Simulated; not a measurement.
**RbBr, response to strain**

Base system: RbBr in the rock salt structure (space group Fm-3m, No. 225; a = 6.843 Å). Axes: x, y, z lie along the cube axes.

Strains are applied to the cell and any free atomic positions relax; under biaxial strain the out-of-plane vector relaxes too.

Calculations: PBEsol (plane waves to 420 eV, PAW, spin-orbit coupling left out).

Notes on the quantities. energy relative to the base: free energy F.

```csv
"biaxial strain, plane normal [001], relaxed out of plane (%)",energy relative to the base (meV/atom)
-3,9.6
-2.5,?
-2,4.1
-1.5,2.3
-1,1.0
-0.5,0.2
0,0.0
```

### Question
Fit ΔE = Aε² + Bε³ (ε in %) to the rows shown and predict the withheld row.

### Answer
Least squares on the printed values gives A = 0.956 and B = -0.037 meV/atom (largest residual 0.0 meV/atom); this predicts 6.5 meV/atom, and the run gives 6.5 meV/atom, in agreement.

Whether these cells are dynamically stable was not tested.

The program is an electronic-structure code.
